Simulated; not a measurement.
Start of a relaxation of CoGe (1 1 1) on silicon (1 1 1) (film strained to the substrate, started from cuts of the bulks and a machine-learned relaxation; slabs Si30 and Co16Ge16, which can lie off the formulas), prepared with a machine-learned potential:

```
CELL_PARAMETERS angstrom
      6.69935     0.00000     0.06565
     -3.34968     5.80181     0.00627
      1.14664    -0.59335    27.21588
ATOMIC_POSITIONS crystal
  Si 0.19600 0.41975 0.02513
  Si 0.61339 0.61844 0.02631
  Si 0.42451 0.84804 0.02727
  Si 0.04257 0.30313 0.10606
  Si 0.70246 0.62818 0.10848
  Si 0.37009 0.95693 0.10795
  Si 0.02857 0.62940 0.13725
  Si 0.70019 0.96600 0.13783
  Si 0.36349 0.29398 0.13767
  Si 0.00764 0.63105 0.22475
  Si 0.67524 0.96558 0.22496
  Si 0.34079 0.29737 0.22484
  Si 0.00188 0.96607 0.25399
  Si 0.66829 0.29954 0.25406
  Si 0.33514 0.63271 0.25375
  Si 0.98086 0.96874 0.34106
  Si 0.64739 0.30215 0.34120
  Si 0.31397 0.63543 0.34088
  Si 0.97568 0.30375 0.37001
  Si 0.64065 0.63711 0.37005
  Si 0.30777 0.97007 0.37018
  Si 0.95934 0.30884 0.45717
  Si 0.61832 0.64273 0.45728
  Si 0.28656 0.97185 0.45757
  Si 0.93948 0.63710 0.48566
  Si 0.61996 0.98372 0.48641
  Si 0.28596 0.30640 0.48746
  Si 0.82349 0.54800 0.56843
  Si 0.61767 0.10092 0.56865
  Si 0.37705 0.29454 0.56939
  Co 0.24854 0.65255 0.68187
  Co 0.58084 0.55506 0.62931
  Co 0.34020 0.04749 0.62902
  Co 0.85032 0.32792 0.62875
  Ge 0.23283 0.66282 0.59253
  Ge 0.97005 0.76441 0.65837
  Ge 0.15004 0.27210 0.65242
  Ge 0.63779 0.92082 0.65340
  Co 0.56384 0.32350 0.77820
  Co 0.89365 0.22971 0.72173
  Co 0.66071 0.72760 0.72330
  Co 0.16981 0.00788 0.72393
  Ge 0.58138 0.31472 0.69182
  Ge 0.28501 0.42836 0.75216
  Ge 0.45512 0.92644 0.75270
  Ge 0.95852 0.60090 0.75414
  Co 0.86318 0.99128 0.87701
  Co 0.19376 0.89992 0.81928
  Co 0.97716 0.38918 0.81930
  Co 0.48426 0.67564 0.81978
  Ge 0.89226 0.98883 0.78541
  Ge 0.59677 0.10139 0.84694
  Ge 0.77474 0.61145 0.85184
  Ge 0.27046 0.27369 0.84868
  Co 0.18183 0.65314 0.96575
  Co 0.50116 0.56094 0.91662
  Co 0.27518 0.04803 0.91301
  Co 0.79610 0.35844 0.91261
  Ge 0.20650 0.65950 0.88010
  Ge 0.88031 0.72266 0.95422
  Ge 0.09091 0.26016 0.94369
  Ge 0.56988 0.98213 0.94507
```

The numbers are results of PBE (plane waves to 420 eV, PAW), not measurements. Scalar-relativistic, without spin–orbit coupling; the runs are not spin-polarised. Its k-point mesh 5×5×1, Fermi–Dirac width 0.05 eV.

Held fixed: cell quantities a, b, gamma; free forces relaxed under 0.04 eV/Å.

Problem. What does it relax into, and how much energy is released?

Solution. The energy falls by 0.836 eV, and the end has space group P1.

```
CELL_PARAMETERS angstrom
      6.69905    -0.00031     0.09128
     -3.35024     5.80124     0.05423
      1.24951    -0.30919    27.34034
ATOMIC_POSITIONS crystal
  Si 0.21648 0.42555 0.02785
  Si 0.62449 0.66252 0.02977
  Si 0.38828 0.84113 0.02974
  Si 0.05899 0.32952 0.10998
  Si 0.72028 0.65814 0.11149
  Si 0.38545 0.98753 0.10994
  Si 0.04602 0.65648 0.13994
  Si 0.71516 0.99280 0.13879
  Si 0.37996 0.32299 0.13948
  Si 0.02098 0.65471 0.22657
  Si 0.69240 0.99233 0.22576
  Si 0.35705 0.31882 0.22626
  Si 0.01530 0.98769 0.25519
  Si 0.68240 0.32100 0.25604
  Si 0.35045 0.65477 0.25369
  Si 0.99343 0.98549 0.34171
  Si 0.66011 0.31872 0.34282
  Si 0.32797 0.65229 0.34049
  Si 0.98966 0.31943 0.37046
  Si 0.65193 0.65316 0.37057
  Si 0.31771 0.98149 0.37042
  Si 0.96517 0.31650 0.45720
  Si 0.63001 0.64895 0.45728
  Si 0.29736 0.98129 0.45718
  Si 0.95488 0.64730 0.48594
  Si 0.62472 0.98353 0.48589
  Si 0.29091 0.31352 0.48593
  Si 0.80721 0.52684 0.56662
  Si 0.61278 0.10786 0.56665
  Si 0.38809 0.30236 0.56667
  Co 0.23999 0.64304 0.68070
  Co 0.58105 0.55780 0.62873
  Co 0.33995 0.05821 0.62885
  Co 0.83969 0.31679 0.62880
  Ge 0.26363 0.64523 0.58902
  Ge 0.96970 0.75264 0.65304
  Ge 0.13837 0.25719 0.65303
  Ge 0.63357 0.92106 0.65293
  Co 0.54926 0.30724 0.77742
  Co 0.88281 0.22199 0.72278
  Co 0.65016 0.71500 0.72255
  Co 0.15608 0.98878 0.72296
  Ge 0.57077 0.30919 0.69223
  Ge 0.26872 0.41251 0.75139
  Ge 0.44909 0.91473 0.75140
  Ge 0.94654 0.59472 0.75154
  Co 0.85700 0.97208 0.87058
  Co 0.19120 0.88661 0.81910
  Co 0.95874 0.38032 0.81829
  Co 0.46635 0.65306 0.81777
  Ge 0.87949 0.97355 0.78515
  Ge 0.57842 0.08257 0.84844
  Ge 0.76202 0.58289 0.85050
  Ge 0.25939 0.25820 0.84985
  Co 0.17425 0.63761 0.96510
  Co 0.50116 0.56856 0.91309
  Co 0.23258 0.01381 0.91536
  Co 0.79996 0.31899 0.91397
  Ge 0.19140 0.63647 0.88015
  Ge 0.85631 0.68420 0.95365
  Ge 0.09178 0.25181 0.94639
  Ge 0.55245 0.94467 0.94356
```
